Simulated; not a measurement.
The parent structure is IrO2 in the rutile structure (space group P4_2/mnm, No. 136; a = 4.488 Å, c = 3.162 Å). Axes: x, y, z lie along a, b, c of the conventional cell.

Method: plane-wave PAW DFT at the r2SCAN level (unnamed code 500 eV), scalar-relativistic without spin-orbit coupling, earlier PAW set.

For the base:

| Property | Value |
|---|---|
| Band gap | zero |
| Volume per atom | 10.61 Å³ |

It is then changed as follows: uniaxial stress, 3 GPa compression along z, with the cell and atoms free to relax against it.

Task: Predict the new energy relative to the base, band gap and volume per atom.

Result: The energy goes up by 0.6 meV/atom; the band gap is still zero; the volume per atom stays essentially unchanged (10.61 Å³ against 10.59 Å³).

Without a gap, meshes like the base's 11×11×15 leave anisotropic stresses uncertain by several tenths of a GPa, and small strain energies with them. Load acts through the strain it causes; cell and atoms are relaxed under it. Beyond what the load breaks, stability against distortions was not tested. No Hubbard U is applied, and correlation can decide whether such a compound is a metal. The final runs are not spin-polarised.
